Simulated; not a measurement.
The parent structure is PtS2 in the CdI2 type structure (space group P-3m1, No. 164; layered, stacked along the Cartesian z axis).

```
CELL_PARAMETERS angstrom
      3.58364     0.00000     0.00000
     -1.79182     3.10352     0.00000
      0.00000     0.00000     4.65679
ATOMIC_POSITIONS crystal
  Pt 0.00000 0.00000 0.00000
  S  0.66667 0.33333 0.25897
  S  0.33333 0.66667 0.74103
```

Cartesian axes are those of the cell as printed.

Method: PBE-D3(BJ), no SOC. The parent cell was relaxed at this level, which puts the layers clearly closer together than in real PtS2; the gap depends strongly on this spacing.

For the base:

The band gap is zero and the gap character is absent.

One thing is altered: the cell is stretched by 3.00 % along z with no lateral relaxation; the atoms relax in the strained cell.

What does the calculation give for the band gap after the change?

The band gap becomes 0.24 eV (base: zero).

What happens to the valence-band top at Γ?

The valence-band top at Γ (three highest levels, from the VBM) is 0.00, -1.47, -1.47 eV.

How does this affect the gap character?

The gap character becomes indirect, Γ → k = (0, 0.267, -0.300) in the run's primitive reciprocal basis (base: absent).

With Pt present, leaving out spin-orbit coupling can change the band edges. Whether these cells are dynamically stable was not tested. All final runs are without spin polarisation. The zero or small gap of PtS2 can change with the level of theory.
